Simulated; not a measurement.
An H-capped Si nanowire along [100], 25 atoms a period besides the caps, stretched and compressed along its axis from its relaxed period of 5.478 Å, atoms relaxed at each length.

Method: PBE (plane waves to 420 eV, PAW). Mesh 1×1×6. No spin polarisation. Periodic along z alone, with about 11 Å of vacuum beside it. An idealised model, cut from the bulk lattice. Only distortions within the start's symmetry and period were free. Buckling under compression is shut out by symmetry and the short period. Energies are free energies at a Fermi–Dirac width of 0.02 eV, from the unstrained cell.

```tsv
strain (%)	energy (meV a period)	axial force (nN)	PBE gap (eV)
-3.0	+88	-1.68	2.59
-1.5	?	?	?
0.0	0	-0.01	2.60
+1.5	?	?	?
+3.0	+85	+1.68	2.55
+6.0	+346	+3.41	2.48
```

Question: Complete the blanks.

Answer: 
- -1.5, energy (meV a period): +23
- -1.5, axial force (nN): -0.83
- -1.5, PBE gap (eV): 2.63
- +1.5, energy (meV a period): +21
- +1.5, axial force (nN): +0.83
- +1.5, PBE gap (eV): 2.57
